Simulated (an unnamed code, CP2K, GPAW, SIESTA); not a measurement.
One structure in several programs: BeO (P6_3mc, 8 atoms in the cell)

Band-structure calculation.

```
CELL_PARAMETERS angstrom
      2.68308     0.00000     0.00000
     -1.34154     2.32362     0.00000
      0.00000     0.00000     8.78372
ATOMIC_POSITIONS crystal
  Be 0.00000 0.00000 0.00000
  Be 0.00000 0.00000 0.50000
  Be 0.66667 0.33333 0.75018
  Be 0.33333 0.66667 0.25018
  O  0.00000 0.00000 0.81216
  O  0.00000 0.00000 0.31216
  O  0.66667 0.33333 0.56329
  O  0.33333 0.66667 0.06329
```

Shared settings, as the unnamed code writes them: kpoints.mp_grid.grid = 7 7 2; scf.occupations.method = gaussian; scf.occupations.width = 0.2 eV. Potentials and cutoffs stand in the table.

```json
[
 {"code": "GPAW", "model": "PBE, GPAW PAW datasets PBE (gpaw-data 1.0.1)", "gap along the path (eV)": "7.64", "smallest direct gap (eV)": "7.64", "cutoff": "900 eV"},
 {"code": "SIESTA", "model": "GGA PBE, numerical atomic orbitals TZP, PseudoDojo PBE standard norm-conserving potentials (rewritten from UPF to PSML)", "gap along the path (eV)": "7.65", "smallest direct gap (eV)": "7.65", "cutoff": "grid 350 Ry"},
 {"code": "CP2K", "model": "PBE, GPW, DZVP-MOLOPT-SR-GTH basis, GTH-PBE potentials (GTH_POTENTIALS)", "gap along the path (eV)": "7.62", "smallest direct gap (eV)": "7.62", "cutoff": "grid 600 Ry"},
 {"code": "unnamed code", "model": "PBE, default PAW files", "gap along the path (eV)": "7.65", "smallest direct gap (eV)": "7.65", "cutoff": "420 eV"}
]
```

The spread over the programs that give each value: gap along the path within 0.03 eV; smallest direct gap within 0.03 eV.

SIESTA and CP2K use small atom-centred bases, whose incompleteness enters pressures, forces and empty levels differently from a plane-wave cutoff.

The starting cell was generated: these elements placed on a structure prototype, without a prior relaxation; it need not be a known phase or ordering of this composition. Its lattice was rescaled by a random factor within 2.5 % of one.

Left out of this page: Quantum ESPRESSO and FLEUR (not drawn, or without a comparable value); ABINIT (failed or unconverged).

Keys are those of the unnamed code.
